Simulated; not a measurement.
Formation energy of the bound charge states of C vacancy + C vacancy + Fe interstitial in diamond (start: a built cluster, 1.5 Å across; 216-site cell, 2×2×2 shifted sampling) against the Fermi level, host crystal and elements as references (Δμ(C) = 0.14 eV, Δμ(Fe) = 0.00 eV; Fe taken from its element, since no compound that bounds it was computed at this level; only phases computed here count, gases as isolated molecules at 0 K). Computed with PBE, PAW (plane waves to 420 eV).

Details: 216-site cell; 2×2×2 shifted k-points; host gap 4.13 eV; charged states image-corrected; no Hubbard U; not converged in cell size.

Left out: charge +1 (level within 0.1 eV of a band edge or past it).

| E_F − E_VBM (eV) | q = 0 | q = −1 |
|---|---|---|
| 0.00 | 6.61 | 7.81 |
| 0.52 | 6.61 | 7.30 |
| 1.03 | 6.61 | 6.78 |
| 1.55 | 6.61 | 6.26 |
| 2.06 | 6.61 | 5.75 |
| 2.58 | 6.61 | 5.23 |
| 3.10 | 6.61 | 4.72 |
| 3.61 | 6.61 | 4.20 |
| 4.13 | 6.61 | 3.68 |

Crossings of the lowest lines: (0/−1) at 1.20 eV.
